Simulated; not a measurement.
Junctions of ZnS and ZnSe (001), zinc blende type, 6/6 superlattices on the lattice of ZnSe with an added in-plane strain; offsets are ZnSe less ZnS, HSE06 edges on the PBE line-up. Strains without a usable line-up are left out.

Levels used, each named beside its values: PBE (plane waves to 420 eV, PAW); HSE06 (plane waves to 420 eV, PAW). Geometries and values that name no level are of the first. Spin–orbit coupling is left out; PBE gaps are too small against experiment. HSE06 ran on meshes of its own (5×5×4); its edges and gaps are taken over the mesh and over extra points off it, mostly where PBE has its edges.

| lattice | added strain (%) | conduction offset (eV) |
|---|---|---|
| ZnSe | -3 | -0.21 |
| ZnSe | -2 | -0.22 |
| ZnSe | 0 | -0.23 |
| ZnSe | 1 | -0.24 |
| ZnSe | 3 | -0.25 |

Does y = a + b x describe these rows, with x the second column and y the third?

The values span 0.04 only, too little against their rounding to fit.
